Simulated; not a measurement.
**A computed series for Ga3Co: response to strain**

Consider Ga3Co (space group P4_2/mnm, No. 136; non-magnetic).

```xyz
16
Lattice="6.1684 0.0000 0.0000 0.0000 6.1684 0.0000 0.0000 0.0000 6.3609" Properties=species:S:1:pos:R:3 pbc="T T T"
Ga     3.0842     0.0000     0.0000
Ga     3.0842     0.0000     3.1805
Ga     0.0000     3.0842     3.1805
Ga     0.0000     3.0842     0.0000
Ga     4.0227     2.1458     4.7348
Ga     2.1458     4.0227     1.6261
Ga     0.9384     0.9384     1.5543
Ga     5.2300     5.2300     4.8066
Ga     2.1458     4.0227     4.7348
Ga     4.0227     2.1458     1.6261
Ga     5.2300     5.2300     1.5543
Ga     0.9384     0.9384     4.8066
Co     5.2191     0.9493     0.0000
Co     0.9493     5.2191     0.0000
Co     2.1349     2.1349     3.1805
Co     4.0336     4.0336     3.1805
```

Cartesian axes are those of the cell as printed.

Strains are applied to the cell and any free atomic positions relax; under biaxial strain the out-of-plane vector relaxes too.

Calculations: PBEsol (PAW, spin-orbit coupling left out).

Notes on the quantities. pressure: mean of the normal stresses, compression positive; energy relative to the base: free energy F.

| variant | shortest interatomic distance | pressure | energy relative to the base |
|---|---|---|---|
| base | 2.336 Å | 0.0 GPa | 0 meV/atom |
| biaxial strain −3.19 %, plane normal [001], relaxed out of plane | 2.265 Å | 5.2 GPa | +23 meV/atom |
| biaxial strain +1.66 %, plane normal [001], relaxed out of plane | 2.353 Å | -2.3 GPa | +5.5 meV/atom |
| biaxial strain +2.65 %, plane normal [001], relaxed out of plane | 2.357 Å | -3.5 GPa | +14 meV/atom |
| uniaxial strain ε_zz = −4.34 % | 2.305 Å | 5.1 GPa | +15 meV/atom |

Without a gap, meshes like the base's 6×6×6 leave anisotropic stresses uncertain by several tenths of a GPa, and small strain energies with them. Whether these cells are dynamically stable was not tested. Starting moments died away, wholly or in part, for the base; another magnetic solution may exist. The final runs are not spin-polarised.
